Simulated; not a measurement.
Al on the Sc site in Al3Sc (Pm-3m) (start: the Sc site; 32-site cell, 5×5×5 Γ-centred sampling), Al-rich (Δμ(Al) = 0.00 eV, Δμ(Sc) = -1.81 eV; only phases computed here count, gases as isolated molecules at 0 K). Level of theory: PBE, PAW (plane waves to 420 eV). In charge state 0 (not spin-polarised) the formation energy is 0.73 eV. The crystal has 1.44 × 10^22 Sc sites per cm³.

**Question.** Estimate the equilibrium concentration at 1300 K in the dilute limit, leaving out vibrational entropy and degeneracy.

**Answer.** kT = 0.1120 eV; c = N exp(−E_f / kT) = 1.44 × 10^22 × exp(−6.5) ≈ 2 × 10^19 cm^-3. An error of 0.2 eV in E_f moves this by a factor of 6.
